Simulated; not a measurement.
Given:

```xyz
8
Lattice="4.2956 0.0000 0.0000 0.0000 12.0234 0.0000 0.0000 0.0000 4.3529" Properties=species:S:1:pos:R:3 pbc="T T T"
Sn     1.0739    10.5150     0.4025
Sn     3.2217     7.5201     2.5789
Sn     3.2217     1.5084     3.9504
Sn     1.0739     4.5033     1.7740
Se     1.0739     1.7896     2.1301
Se     3.2217     4.2221     4.3065
Se     3.2217    10.2338     2.2228
Se     1.0739     7.8013     0.0464
```

No spin polarisation.

Level of theory: r2SCAN+rVV10, PAW, cutoff 500 eV, without spin-orbit coupling, earlier PAW set. k-mesh 8×3×7 (Γ-centred); smearing 0.05 eV (Fermi–Dirac).

**Question.** What space group does the calculation give?

**Answer.** Pnma (No. 62).

**Question.** Predict the smallest direct gap.

**Answer.** 1.17 eV.

The cells carry an imposed strain or load. Whether these cells are dynamically stable was not tested. The cell was made from SnSe in the GeS type structure (space group Pnma, No. 62; layered, stacked along the Cartesian y axis of the cell above) by this change: biaxial strain +4.24 %, plane normal [001], relaxed out of plane.
